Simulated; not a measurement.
Element substitutions in Y

Start from Y in the hcp (Mg type) structure (space group P6_3/mmc, No. 194).

```xyz
2
Lattice="3.6826 0.0000 0.0000 -1.8413 3.1892 0.0000 0.0000 0.0000 5.6985" Properties=species:S:1:pos:R:3 pbc="T T T"
Y      0.0000     2.1261     4.2739
Y      1.8413     1.0631     1.4246
```

Each row replaces one element on all its sites; cell and atoms are relaxed.

Calculations: Kohn–Sham DFT with the r2SCAN functional, run with PAW and 500 eV plane waves, spin-orbit coupling left out.

```csv
change,c/a ratio,lattice parameter a
base,1.547,368.3 pm
Y → Yb,1.650,365.6 pm
Y → La,1.581,381.5 pm
Y → Gd,1.624,363.9 pm
```

Other magnetic orders, which the real material may have, were not ruled out. The state of the 4f shell was not checked for lower solutions. Whether these cells are dynamically stable was not tested. Starting moments died away, wholly or in part, for Y → Yb; another magnetic solution may exist. Spin-polarised in the final run: Gd; the other runs are not. This is not the structure that Yb (fcc) and La (double hcp) have at room temperature and ambient pressure. Real Yb is divalent and has clearly larger atoms than Y, so the shrinking of a for Y → Yb is a failure of this calculation, not a real trend.
